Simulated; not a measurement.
One structure in several materials: (110) film, 3 layers, bare

The numbers are results of PBE (plane waves to 420 eV, PAW), not measurements.

Model cells with vacuum, each cut from its own PBE crystal and relaxed in the symmetry of the start; in-plane lattice held, smallest surface cell. Spin was allowed only where a name says so.

No spin-orbit coupling.

```tsv
material	work function (eV)
Pt (fcc), spin-polarised, net moment 1.4 μB	5.18
Ni (fcc), spin-polarised, net moment 2.3 μB	4.44
Ir (fcc), spin-polarised, net moment 0.0 μB	(withheld)
Au (fcc)	5.12
Ca (fcc)	2.79
Rh (fcc), spin-polarised, net moment 0.0 μB	4.40
Pb (fcc)	3.85
Al (fcc)	4.25
Pd (fcc), spin-polarised, net moment 1.2 μB	(withheld)
```

Problem. Complete the blanks.

Solution. 
- Ir (fcc), spin-polarised, net moment 0.0 μB, work function (eV): 4.82
- Pd (fcc), spin-polarised, net moment 1.2 μB, work function (eV): 4.62
